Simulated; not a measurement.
Consider this model of liquid or glassy (it is in mid-quench) gallium oxide (Ga₂₈O₄₂). The frame is taken from the quench, at a set temperature of 1080 K (mean kinetic temperature of the ramp that ends there 1050 K), run with the CHGNet potential and a short-range wall. O atoms were pushed apart under 1.9 Å during the dynamics, to hinder bonds among them. The volume is set by the preparation, not predicted. It is a model cell: composition and starting density were chosen by hand, and all elements were melted together. The stretch lasted under a few ps.

```
CELL_PARAMETERS angstrom
      9.67007     0.00000     0.00000
      0.00000     9.67007     0.00000
      0.00000     0.00000     9.67007
ATOMIC_POSITIONS crystal
  Ga 0.71203 0.67411 0.64357
  Ga 0.89077 0.51128 0.91506
  Ga 0.06163 0.51721 0.67034
  Ga 0.64243 0.02524 0.54873
  Ga 0.20486 0.16389 0.23445
  Ga 0.77139 0.45408 0.25650
  Ga 0.26767 0.47803 0.98917
  Ga 0.98384 0.23580 0.99675
  Ga 0.26082 0.04484 0.53297
  Ga 0.71730 0.17735 0.80453
  Ga 0.29066 0.36468 0.51232
  Ga 0.82855 0.88099 0.85247
  Ga 0.50678 0.53764 0.43106
  Ga 0.31050 0.72032 0.17944
  Ga 0.25637 0.69729 0.53668
  Ga 0.05355 0.43219 0.24498
  Ga 0.98009 0.75637 0.12621
  Ga 0.64702 0.77742 0.27817
  Ga 0.58792 0.35718 0.99645
  Ga 0.95423 0.90291 0.53246
  Ga 0.57487 0.70035 0.93775
  Ga 0.30338 0.18618 0.84549
  Ga 0.45163 0.90070 0.74109
  Ga 0.52565 0.19239 0.30367
  Ga 0.52374 0.03772 0.06506
  Ga 0.01903 0.15043 0.71276
  Ga 0.84440 0.38213 0.56615
  Ga 0.82217 0.03415 0.25226
  O  0.87226 0.07253 0.84503
  O  0.82984 0.30885 0.94652
  O  0.39570 0.34538 0.96691
  O  0.39402 0.63495 0.99841
  O  0.85552 0.80615 0.66839
  O  0.89756 0.55223 0.15466
  O  0.64676 0.33211 0.17194
  O  0.90691 0.72977 0.95165
  O  0.74081 0.23936 0.63779
  O  0.56913 0.75028 0.74928
  O  0.36963 0.00632 0.89149
  O  0.24929 0.52352 0.60476
  O  0.89652 0.40178 0.37942
  O  0.96966 0.09446 0.15301
  O  0.63330 0.04869 0.22672
  O  0.63781 0.88711 0.95456
  O  0.46928 0.35682 0.39216
  O  0.58296 0.04122 0.72144
  O  0.31376 0.86256 0.62464
  O  0.02629 0.33439 0.62628
  O  0.16504 0.31697 0.38712
  O  0.63603 0.84567 0.45368
  O  0.85573 0.54380 0.72265
  O  0.36505 0.65862 0.38227
  O  0.37463 0.13758 0.17086
  O  0.47121 0.09427 0.46404
  O  0.10367 0.21098 0.85569
  O  0.09075 0.49086 0.85418
  O  0.50188 0.79165 0.16673
  O  0.67833 0.53005 0.93157
  O  0.17023 0.03226 0.36505
  O  0.60926 0.17872 0.95416
  O  0.29938 0.22021 0.63957
  O  0.83321 0.82688 0.23002
  O  0.65143 0.52775 0.56734
  O  0.04465 0.70893 0.51265
  O  0.64450 0.57832 0.26183
  O  0.12527 0.30383 0.11232
  O  0.15121 0.80084 0.10326
  O  0.85674 0.04905 0.44348
  O  0.09384 0.00460 0.61782
  O  0.19196 0.54923 0.16706
```

Computed with PBE, scalar-relativistic without spin-orbit coupling (plane waves to 420 eV, PAW). Sampling: the zone centre alone; Fermi-Dirac width 0.1 eV; no spin polarisation.

### Question
What static pressure (without the ions' kinetic part) does the frame have on this sampling and cutoff?

### Answer
1.13 GPa

### Question
What forces act on the atoms?

### Answer

```
atom     Fx     Fy     Fz
----  -----  -----  -----
Ga1    1.35   2.71   0.68
Ga2   -1.19   1.06   0.92
Ga3   -0.35   1.42   0.35
Ga4   -0.11  -0.40  -3.68
Ga5   -2.44   0.16   1.42
Ga6   -1.29  -0.75  -1.54
Ga7   -1.66   2.54   0.93
Ga8    1.03  -3.17   3.46
Ga9    1.82   0.40  -1.70
Ga10  -0.55  -0.72   1.32
Ga11   0.89  -1.78  -0.88
Ga12  -0.71  -0.79   1.08
Ga13   2.71   0.46  -2.08
Ga14   0.80  -0.64  -1.21
Ga15  -1.74   2.25  -1.31
Ga16   1.60   0.57   0.82
Ga17  -1.81  -0.96   0.47
Ga18   0.96  -0.45   0.33
Ga19   0.67   2.89   0.57
Ga20   0.63  -1.56  -1.14
Ga21  -0.99  -0.92   2.12
Ga22   0.70   0.12  -0.03
Ga23   0.77   0.98   2.00
Ga24  -1.17   0.60  -0.11
Ga25  -0.62  -1.95  -1.74
Ga26  -1.47  -0.14  -2.61
Ga27  -0.91   0.07   0.52
Ga28   1.55  -1.00  -0.38
O29    1.21  -1.60  -1.11
O30   -0.71   3.02  -1.31
O31   -1.14  -1.70  -1.96
O32   -0.64  -0.39  -0.56
O33   -1.21   1.46   1.04
O34    2.75  -0.96  -1.32
O35    0.05  -1.13   2.12
O36   -0.58   0.54  -1.35
O37    0.39   0.68  -2.20
O38   -0.52  -1.18  -0.58
O39   -0.18   0.81   0.15
O40    0.19  -0.07   1.21
O41    0.24  -0.50   1.09
O42   -0.22   0.84  -1.10
O43    0.43   0.16  -0.02
O44    1.22   0.21   0.21
O45   -1.59   1.05   1.44
O46    0.63  -0.29  -0.03
O47   -0.42  -0.13  -1.18
O48   -1.36  -1.06  -0.50
O49   -0.42   0.10  -2.37
O50    0.39  -0.21   2.08
O51    1.15  -1.00  -1.64
O52   -0.12   0.10   0.44
O53    3.03  -0.22  -0.64
O54    0.71  -0.52   0.07
O55    3.87  -0.19   1.97
O56    0.71   0.47   2.68
O57   -2.11   1.40  -0.96
O58   -0.82  -0.16   0.40
O59    0.66  -0.59   0.22
O60   -1.08  -1.22  -0.04
O61   -0.14  -1.18   1.59
O62    0.01   1.23   0.34
O63   -1.81  -2.59  -2.70
O64    2.13   0.17   0.29
O65   -3.13   2.86   2.59
O66   -0.09   0.08  -0.22
O67    2.07   1.19   0.64
O68   -1.02  -0.65   1.14
O69   -1.80   0.49   1.78
O70    0.80  -0.35  -0.27
```
(forces in eV/Å)
